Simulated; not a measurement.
Take ZnS in the wurtzite structure (space group P6_3mc, No. 186) as the base.

```yaml
crystal:
  lattice:
    - [3.78232, 0.00000, 0.00000]
    - [-1.89116, 3.27559, 0.00000]
    - [0.00000, 0.00000, 6.20791]
  atoms:
    - { symbol: Zn, position: [0.66667, 0.33333, 0.99967] }
    - { symbol: Zn, position: [0.33333, 0.66667, 0.49967] }
    - { symbol: S, position: [0.66667, 0.33333, 0.62553] }
    - { symbol: S, position: [0.33333, 0.66667, 0.12553] }
```

Cartesian axes are those of the cell as printed.

Computed with PBEsol, no spin-orbit coupling, earlier PAW set.

Free-standing slabs (4 atom(s) a layer) normal to the y axis with 15 Å of vacuum; in-plane cell held at bulk.

One change was made to it. Results:

```csv
quantity,base,after
"valence-band top at Γ (three highest levels, from the VBM)","0.00, 0.00, -0.09 eV","0.00, -0.21, -0.32 eV"
band gap,2.15 eV,2.27 eV
gap character,–,direct at Γ
```

Name the change that was made.
(A) 2 layers
(B) 4 layers
(C) 1 layer
(D) 3 layers

D, 3 layers. For comparison, the band gap in the other runs: 1 layer gives 2.77 eV; 2 layers gives 2.36 eV; 4 layers gives 2.23 eV.

No phonon test of stability was made. Labels are those of the standard path for the cell's own space group.
